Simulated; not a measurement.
The reference is TiTe$_{2}$ in the CdI2 type structure (space group P-3m1, No. 164; a = 3.618 Å, c = 6.225 Å; layered, stacked along the Cartesian z axis). Axes: x lies along a and z along c of the hexagonal cell.

Calculations: PBEsol-D3(BJ) (PAW, spin-orbit coupling left out).

Before the change:

Pressure: 0.0 GPa
Volume per atom: 23.52 Å³

Perturbation: compressive biaxial strain of 3.61 % in the plane normal to [001], as in epitaxy on a mismatched substrate; the out-of-plane cell vector and the atoms relax.

What happens to the pressure and volume per atom?

The pressure (mean of the normal stresses, compression positive) goes from zero to 3.1 GPa; the volume per atom drops by 1.06 Å³ (23.52 Å³ → 22.46 Å³).

Without a gap, meshes like the base's 15×15×8 leave anisotropic stresses uncertain by several tenths of a GPa, and small strain energies with them. Whether these cells are dynamically stable was not tested. The final runs are not spin-polarised.
